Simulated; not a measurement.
A self-consistent single point of SnO (P4/nmm, 4 atoms in the cell) with the unnamed code

Level of theory: PBEsol, PAW files made with PBE (plane waves; the unnamed code).

This input was run:

Unnamed-code input:
```yaml
# SnO
crystal:
  lattice:
    - [3.781000, 0.000000, 0.000000]
    - [0.000000, 3.781000, 0.000000]
    - [0.000000, 0.000000, 4.815800]
  atoms:
    - { symbol: Sn, position: [0.500000, 0.000000, 0.762000] }
    - { symbol: Sn, position: [0.000000, 0.500000, 0.238000] }
    - { symbol: O, position: [0.500000, 0.500000, 0.000000] }
    - { symbol: O, position: [0.000000, 0.000000, 0.000000] }
basis:
  ecutwfc: 420.0
kpoints:
  mp_grid: { grid: [7, 7, 5] }
hamiltonian:
  xc: pbesol
  pseudopotentials: { paw: { folder: ./paw }, kind: paw }
scf:
  occupations: { method: fermi_dirac, width: 0.02 }
output:
  forces: true
  eigenvalues: true
  stress: true
```

Output, abridged:

```
WARN dft: RAYON_NUM_THREADS=1 ignored (pool sized by the plan → 1); use --threads N
Pseudopotentials: kind: paw
Pseudopotential: Sn, paw, valence charge 14
Pseudopotential: O, paw, valence charge 6
Crystal: 4 atoms, lattice volume = 68.846 Å³
Basis set: ecut = 420 eV, 1329 PW (Γ), exchange–correlation on 54×54×72 points (8 copies of the dense FFT grid, shifted against one another)
Bands: 24, of which v1, the nominal top of the filled ones, is band 20 counted from 1 (19 counted from 0)
Symmetry: 16 space group operations
Space group: P4/nmm (ITA 129), of the structure as read, at distance tolerance 4.1e-5 Å
k-points: 30 of 245
PAW frozen core: Sn, regenerated for the run's functional, and the local potential with it
PAW frozen core: O, regenerated for the run's functional, and the local potential with it
Initial density: superposition of atomic densities (chi_scale 0.1, normalization cell, long waves kept (reshape's long-wave potential 0.16 eV rms))
Initial wavefunctions: pseudopotential atomic-orbital guess
Eigensolver: davidson
Functional: x = pbesol(κ = 0.804, μ = 0.12345679012345678), c = pbesol(β = 0.046)
SCF iter   1: F=—  HF=-13022.192254 eV  |F-HF|=—  |Δ(HF+E_count)|=         —  Δρ=5.23e-2  dr2=2.49e0  ethr=3.10e-3  ⟨swp⟩=6.1  Hψ=3418  notcnv=0
all-band conjugate gradients solve this SCF's bands
preconditioner: auto → Resta (q_TF=auto, 2.492 Å⁻¹)
SCF iter   2: F=—  HF=-13021.656041 eV  |F-HF|=—  |Δ(HF+E_count)|=   5.36e-1  Δρ=2.12e-2  dr2=4.51e-1  ethr=3.10e-3  ⟨swp⟩=3.4  Hψ=1737  notcnv=0
SCF iter   3: F=—  HF=-13021.567452 eV  |F-HF|=—  |Δ(HF+E_count)|=   8.86e-2  Δρ=6.48e-3  dr2=2.53e-2  ethr=1.13e-3  ⟨swp⟩=3.0  Hψ=1628  notcnv=0
SCF iter   4: F=—  HF=-13021.568208 eV  |F-HF|=—  |Δ(HF+E_count)|=   7.55e-4  Δρ=1.73e-3  dr2=2.33e-3  ethr=6.33e-5  ⟨swp⟩=3.0  Hψ=1638  notcnv=0
SCF iter   5: F=—  HF=-13021.568326 eV  |F-HF|=—  |Δ(HF+E_count)|=   1.18e-4  Δρ=4.50e-4  dr2=1.53e-4  ethr=5.84e-6  ⟨swp⟩=2.0  Hψ=1045  notcnv=0
SCF iter   6: F=—  HF=-13021.568460 eV  |F-HF|=—  |Δ(HF+E_count)|=   1.34e-4  Δρ=9.98e-5  dr2=6.79e-6  ethr=3.82e-7  ⟨swp⟩=2.0  Hψ=960  notcnv=0
SCF iter   7: F=—  HF=-13021.568467 eV  |F-HF|=—  |Δ(HF+E_count)|=   6.86e-6  Δρ=3.47e-5  dr2=8.49e-7  ethr=1.70e-8  ⟨swp⟩=2.6  Hψ=1244  notcnv=0
SCF iter   8: F=-13021.568467 eV  HF=-13021.568467 eV  |F-HF|=1.12e-8  |Δ(HF+E_count)|=   7.48e-9  Δρ=6.58e-6  dr2=2.60e-8  ethr=2.50e-10  ⟨swp⟩=3.9  Hψ=3458  notcnv=0
SCF 1 converged in 8 iterations: F = -13021.568467 eV  dr2 = 2.60e-8
SCF converged after 8 iterations
Free energy (F): -13021.568467 eV
Harris-Foulkes:  -13021.568467 eV  (|F-HF|=1.12e-8)
Internal energy: -13021.568413 eV  (E = F + TS)
E sigma→0 (E₀):  -13021.568440 eV
Entropy (-TS):   -0.000054 eV (-0.014 meV/atom)
Fermi energy:    10.278090 eV
--- Per-component energies (eV) ---
  E_band       = -178.686200
  E_kinetic    = 673.448468
  E_local      = -2956.604697  (includes V_loc(G=0)·N_el)
  E_nonlocal   = 399.885371
  E_hartree    = 1390.014686
  E_xc         = -391.311422
  E_vxc        = -342.866091  (∫ρ·V_xc dr)
  E_paw        = -8905.327304  (= ΣΔE_a)
  E_vpaw       = -732.588254  (= ΣTr[D̂ρ^β])
  E_aug_tail   = 0.002046  (compensation charges beyond the density's cutoff)
  E_ewald      = -3232.315816
  E_core_change = 0.640255  (= ΣΔE_core)
  E_smearing   = -0.000054  (= −TS)
  E_closure    = -0.000000  (closes the sum)
  Σ components = -13021.568467   (vs F -13021.568467, Δ=0.00e0)
--- Forces (eV/Å), atoms counted from 1 ---
  atom   1  Sn     0.00000000     0.00000000    -0.29004278
  atom   2  Sn     0.00000000     0.00000000     0.29004278
  atom   3  O      0.00000000     0.00000000     0.00000000
  atom   4  O      0.00000000     0.00000000    -0.00000000
  max |Σ_I F_I| component: 1.67e-16 eV/Å
--- Stress (GPa, compression-positive) ---
        1.904305       0.000000       0.000000
        0.000000       1.904305       0.000000
        0.000000       0.000000       1.011687
  P = ⅓ Tr σ = 1.6068 GPa (16.068 kbar)
  The stress holds the Pulay correction. Without it, at fixed plane waves, as pw.x and ABINIT print it: P = 1.3845 GPa
--- Band table (eV; the first three rows and the last of 30) ---
  k-point 0: bands = ["-11.8604", "-11.3764", "-11.3751", "-11.3751", "-11.3235", "-11.3135", "-11.2632", "-11.2618", "-11.2351", "-11.2351", "-10.2157", "-7.3692", "2.3139", "3.3597", "3.6892", "3.6892", "6.5671", "6.8843", "6.8843", "10.1956", [...]
  k-point 1: bands = ["-11.8543", "-11.3827", "-11.3656", "-11.3656", "-11.3188", "-11.3088", "-11.2679", "-11.2667", "-11.2459", "-11.2459", "-10.2013", "-7.3695", "1.4878", "3.7292", "3.7292", "4.6011", "6.5425", "6.8791", "6.8791", "9.8156", [...]
  k-point 2: bands = ["-11.8439", "-11.3933", "-11.3451", "-11.3451", "-11.3081", "-11.2961", "-11.2797", "-11.2786", "-11.2685", "-11.2685", "-10.1777", "-7.3699", "0.8461", "3.7959", "3.7959", "6.4260", "6.5036", "6.8690", "6.8690", "8.4584", [...]
  k-point 29: bands = ["-11.7816", "-11.7663", "-11.3404", "-11.3349", "-11.3116", "-11.3090", "-11.2646", "-11.2644", "-11.2317", "-11.2300", "-8.4111", "-8.2666", "0.9874", "1.1399", "4.1690", "4.4878", "7.3082", "7.5365", "7.5465", "7.6433", [...]
```

The run converged in 8 iterations.

The starting cell has typed, rounded lattice constants, without a prior relaxation at this level. Its lattice was rescaled by up to half a per cent. The unnamed code's pressure includes its estimate of the finite-basis (Pulay) stress.
